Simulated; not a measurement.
Adsorption energy and surface dipole of F on the 1x1 (101) (indexed on the two-atom tetragonal cell) surface of TiAl (cut with top plane Al + Ti), one in a 2x1 cell, started at the site 'hollow Al-Ti-Ti over Al at depth 4.7 Å', worked from the runs' numbers; total energies count from the potentials' own zero.

Computed with RPBE, at the PBE geometry (plane waves to 420 eV, PAW).

Slab: 17 atoms, 7.1 Å thick at the start under the adsorbate (thin: gaps and levels are the slab's own); k 5x6x1, smearing 0.1 eV, dipole-corrected; single point; on the structure that PBE left under its start's symmetry; no spin, no spin-orbit, no U, no dispersion correction. At the end it is bonded to Al + 2 Ti. In PBE it is, or lies within 0.03 eV of, the lowest of the starts that converged; the order may differ at this level.

| quantity | value |
|---|---|
| slab with the adsorbate | -25169.050 eV |
| clean slab, same cell and mesh | -24356.667 eV |
| reference, ½ F2(g) | -807.793 eV |
| area of the cell | 27.99 Å² |
| change of the step from the bottom to the top vacuum level | 0.006 eV |

### Question
What is the adsorption energy against this reference?

### Answer
E(slab + adsorbate) − E(slab) − E(reference) = -4.59 eV, so in this state the adsorbate is more stable than in the reference, at a coverage of 3.57 a nm².
